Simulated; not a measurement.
**Alloy series in YCo5**

Take YCo₅ (space group P6/mmm, No. 191; a = 4.8386 Å, c = 3.8953 Å; ferromagnetic) as the base.

The other end (x = 1) is YRh$_{5}$ (space group P6/mmm, No. 191; a model cell): 16.34 Å³/atom, gap zero.

Rh replaces a fraction x of Co; each row is one arrangement (x, atoms in the cell, starting space group or random), fully relaxed.

The values are results of an electronic-structure code, PBEsol, PAW, cutoff 420 eV, no SOC, not measurements.

Notes on the quantities. mixing energy: to 0.01 eV only: unlike meshes or grids.

```csv
change,mixing energy,shortest interatomic distance,largest site moment
base,–,2.397 Å,1.52 μB
"x(Rh) = 0.2, 6 atoms, P-6m2",+0.01 eV/atom,2.374 Å,1.61 μB
"x(Rh) = 0.4, 6 atoms, Cmmm",(withheld),(withheld),(withheld)
"x(Rh) = 0.6, 6 atoms, Cmmm",0.00 eV/atom,2.425 Å,1.36 μB
"x(Rh) = 0.6, 6 atoms, Amm2",-0.01 eV/atom,2.378 Å,1.46 μB
```

Q: What belongs in the blanks?

A: 
- x(Rh) = 0.4, 6 atoms, Cmmm, mixing energy: -0.03 eV/atom
- x(Rh) = 0.4, 6 atoms, Cmmm, shortest interatomic distance: 2.308 Å
- x(Rh) = 0.4, 6 atoms, Cmmm, largest site moment: 1.29 μB

Other magnetic orders, which the real material may have, were not ruled out. These are small ordered cells, not random alloys; other orderings at the same x differ. Whether these cells are dynamically stable was not tested. Spin-polarised in the final run: YCo4Rh, base, YCo3Rh2 and YCo2Rh3; the other runs are not.
